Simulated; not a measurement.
# BaZrO3: energy against volume

BaZrO3 (cubic perovskite, Pm-3m, 15.107 Å³/atom at rest, cube axes along x, y and z) under an equal strain ε along all three axes. PBE in a plane-wave DFT program (PAW, default set), 420 eV, 8×8×8 Γ-centred mesh, Fermi-Dirac smearing 0.05 eV; ions are relaxed within the symmetry of each cell.

Here V stands for volume and E for E less E0.

| volume (Å³/atom) | E less E0 (meV/atom) | pressure (GPa) |
|---|---|---|
| 14.306 | 21.91 | 9.20 |
| 14.570 | 9.54 | 5.88 |
| 14.837 | 2.29 | 2.82 |
| 15.107 | 0.00 | 0.01 |
| 15.380 | 2.21 | -2.57 |
| 15.657 | 8.73 | -4.94 |
| 15.937 | 19.26 | -7.11 |
| 16.508 | ? | ? |

Using the third-order Birch-Murnaghan form, a cubic in V^(-2/3), estimate the missing E at V = 16.508 from the other rows, showing the fit.

With u = V^(-2/3) - 0.164, the rows have u = 0.005689, 0.003633, 0.001616, -0.000363, -0.002305, -0.004218, -0.006095. Least squares gives E = 0.066 + 432.4·u + 593589·u² + 972952·u³. Residuals (row less fit): -0.006, 0.022, -0.029, 0.013, -0.001, 0.000, -0.001; standard error 0.023 (degrees of freedom: 3). Its minimum lies at u = -0.000365, so V0 = (0.163635)^(-3/2) = 15.11. There d²E/du² = 1185000 and d³E/du³ = 5838000, so B0 = (4/9) × 15.11^(-7/3) × 1185000 × 0.160218 = 150 GPa (the last factor turns the table's units into GPa). At the withheld row, u = -0.009758, so E = 0.066 + 432.4 × (-0.009758) + 593589 × (-0.009758)² + 972952 × (-0.009758)³ = 51.463 meV/atom. The calculation gives 51.54 meV/atom, 0.077 meV/atom above the prediction (0.1 % of the range of E in the table). The row lies outside the fitted rows, so this is an extrapolation. From the scatter of the fitted rows alone, a prediction at this place has a standard error of 0.137 meV/atom, so the miss is 0.6 times that.

The primitive cell can neither tilt nor turn polar against its symmetry, as such crystals can under strain. Other structures, which can take over under pressure, weren't tried. Rows are the converged runs of the series near zero and its far end; series whose fitted rows scatter by over a few per cent of the range, as at a crossing or softening among them, aren't shown in this form.
